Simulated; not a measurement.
The starting structures come from a database of crystals and need not be the phases stable at ambient conditions.

 Where the default PAW files enter, the runs use the earlier of the program's two default sets.

By PBEsol, the system below comes out a metal.

**Open channels of Cu (P6_3/mmc, hcp (Mg type), not sure to be the ambient phase, 2 atoms a cell, 11.4 Å³ an atom, -2 GPa at this level) against energy**

Method: PBEsol (plane waves, PAW).

Direction: normal of (100); mesh across the current 36×22; rigid bands, no spin-orbit coupling.

| E − E_F (eV) | G/A, both spins (10¹⁵ S/m²) |
|---|---|
| -1.4 | 0.77 |
| -1.2 | 0.85 |
| -1.0 | [?] |
| -0.8 | 0.95 |
| -0.6 | 1.0 |
| -0.4 | 1.1 |
| -0.2 | 1.1 |
| 0.0 | 1.1 |
| 0.2 | 1.1 |
| 0.4 | 1.0 |
| 0.6 | 1.0 |
| 0.8 | 0.97 |
| 1.0 | 0.94 |
| 1.2 | [?] |
| 1.4 | 0.92 |

Q: Complete the blanks.

A: 
- -1.0, G/A, both spins (10¹⁵ S/m²): 0.91
- 1.2, G/A, both spins (10¹⁵ S/m²): 0.93
